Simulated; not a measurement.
A foreign element X on all Ti sites of the top plane of rock-salt TiN (100) (six planes of the host, 1x1 cell of 9.02 Å², clean work function 2.94 eV). ΔE counts an X atom from its bulk element, the displaced Ti going to its own. E_seg is the energy of the plane on top less that of the same plane lying second, under one plane of the host, at equal numbers of atoms; a negative value keeps X outside. χ is Pauling's electronegativity. These are constructed structures, held to the host's lattice; rows with a moment ran spin-polarised from parallel moments in the plane, the only order that a 1x1 cell holds, and a change of moment is part of their E_seg. Rows without one ran without spin, though stretched planes of other d metals may be magnetic.

These are PBE (plane waves to 420 eV, PAW) values and carry that method's errors.

```tsv
X	χ	ΔE (eV)	Δφ (eV)	E_seg (eV)	moment of the cell, X on top / second (μB)
Mg	1.31	1.56	-0.29	-0.08	–
Sc	1.36	-0.32	-0.70	-0.27	–
Ta	1.50	1.45	?	-0.30	–
Al	1.61	1.56	0.41	-0.26	–
Cr	1.66	2.88	0.92	0.49	2.6 / 2.0
Ru	2.20	5.00	1.53	0.52	–
W	2.36	3.44	0.64	-0.25	–
```

Task: Fit a straight line of Δφ against χ to the other rows and predict the withheld value for Ta.

Result: Least squares gives Δφ = -2.05 + (1.41) × χ, with a root-mean-square miss of 0.48 eV. For Ta, χ = 1.50 gives 0.06 eV; the run gave 0.10 eV, 0.04 eV away, 0.1 times that miss. Of the pairs tried (Δφ and E_seg against χ, E_seg against ΔE) this one correlates best on the rows given.

Work function. Over these 7 rows Δφ correlates with χ at r = 0.77. It runs from -0.70 eV (Sc) to 1.53 eV (Ru), that is from 2.24 to 4.47 eV in all.

Place. E_seg is below −0.05 eV, so that the full plane is lower on top, for Mg, Sc, Ta, Al, W; above 0.05 eV, so that it is lower under one plane of the host, for Cr, Ru.

ΔE is negative for Sc: there X takes the place of Ti in the top plane with a gain against the two bulk elements. Alloying within the plane, relief of strain and larger cells were not tried.

Left out: 17 runs of this family that did not converge or found no flat vacuum level.
